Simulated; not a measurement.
# What biaxial strain −2.42 %, plane normal [110], relaxed out of plane does to GaCo

The parent structure is GaCo in the CsCl type structure (space group Pm-3m, No. 221; a = 2.841 Å; not spin-polarised; relaxed with 0.1 eV smearing). Axes: x, y, z lie along the cube axes.

Modification: biaxial strain −2.42 %, plane normal [110], relaxed out of plane (Cartesian); in-plane vectors clamped, the third vector and the atoms free.

Computed with PBEsol, no SOC. Γ-centred 20×20×20 mesh, Fermi–Dirac width 0.1 eV.

```json
[
 {"quantity": "volume per atom", "base": "11.46 Å³", "changed": "11.12 Å³", "shift": "-0.34 Å³"},
 {"quantity": "shortest interatomic distance", "base": "2.460 Å", "changed": "2.401 Å", "shift": "-0.0595 Å"},
 {"quantity": "energy relative to the base (free energy F)", "base": "0 meV/atom", "changed": "+17 meV/atom", "shift": "+17 meV/atom"},
 {"quantity": "pressure (mean of the normal stresses, compression positive)", "base": "0.0 GPa", "changed": "6.9 GPa", "shift": "+6.9 GPa"},
 {"quantity": "band gap", "base": "zero", "changed": "zero", "shift": "–"},
 {"quantity": "out-of-plane strain", "base": "–", "changed": "+1.92 %", "shift": "–"},
 {"quantity": "ratio −ε⊥/ε∥", "base": "–", "changed": "0.79", "shift": "–"}
]
```

Final structure (turned so that z lies along the plane normal):

```xyz
2
Lattice="2.7719 0.0000 0.0000 0.0000 3.9201 0.0000 0.0000 1.9601 2.0471" Properties=species:S:1:pos:R:3 pbc="T T T"
Ga     1.3860     1.9601     0.0000
Co     0.0000     0.0000     0.0000
```

Cost of the whole job for the changed cell (relaxation, final SCF and bands): very roughly 3 core-minutes.

Whether these cells are dynamically stable was not tested. Starting moments died away, wholly or in part, for the base; another magnetic solution may exist. The final runs are not spin-polarised.
